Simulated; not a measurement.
# Hypothetical fluorite ZrS2: thickness series

The reference is ZrS2 in the fluorite structure (space group Fm-3m, No. 225; a = 6.263 Å; a hypothetical phase, not in the database extracts checked). Axes: x, y, z lie along the cube axes.

Free-standing slabs (3 atom(s) a layer) normal to [111] with 15 Å of vacuum; in-plane cell held at bulk.

Calculations: PBE, without spin-orbit coupling.

Notes on the quantities. excess energy per area of both faces: slab less bulk energy over the cell's area: twice a surface energy; uncertain by up to 0.2 J/m².

```csv
change,thickness between the outermost nuclei,gap character,excess energy per area of both faces
1 layer,2.02 Å,"indirect, K–Γ (42 % along) → Γ",–
2 layers,5.41 Å,"indirect, k = (0, 1/3, 0) in the run's primitive reciprocal basis → Γ",0.4 J/m²
3 layers,9.05 Å,"indirect, M → Γ",0.4 J/m²
4 layers,12.66 Å,"indirect, M → Γ",0.4 J/m²
5 layers,16.28 Å,"indirect, M → Γ",0.4 J/m²
6 layers,19.89 Å,"indirect, M → Γ",0.4 J/m²
```

Slab and bulk use different k-meshes, which limits the precision of the excess energy. Stability against distortions was not tested. All final runs are without spin polarisation. Labels are those of the standard path for the cell's own space group.
